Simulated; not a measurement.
Rock-salt LaN was calculated with PBEsol+SOC (plane waves, PAW).

Run with plane-wave cutoff 520 eV, 12×12×12 k mesh, Fermi–Dirac smearing 0.01 eV, PAW data made under PBE.

A third-order Birch–Murnaghan fit to the energies gives V0 = 18.099 Å³/atom, B0 = 129 GPa, B′ = 3.3.

| V (Å³/atom) | P (GPa) |
|---|---|
| 17.012 | [?] |
| 17.374 | 5.67 |
| 17.736 | [?] |
| 18.098 | -0.01 |
| 18.460 | -2.55 |
| 18.821 | [?] |
| 19.183 | -6.78 |

Task: Estimate the withheld pressures from this fit; the answers are the runs' own values.

Result: 
- 17.012, P (GPa): 8.78
- 17.736, P (GPa): 2.78
- 18.821, P (GPa): -4.71

The formula P = (3/2) B0 (x^(7/3) − x^(5/3)) [1 + (3/4)(B′ − 4)(x^(2/3) − 1)] with x = V0/V meets the computed pressures within 0.09 GPa when these rounded values are put in.

Static lattice: no zero-point or thermal effects.

Computing time: roughly 2.9 core-minutes.
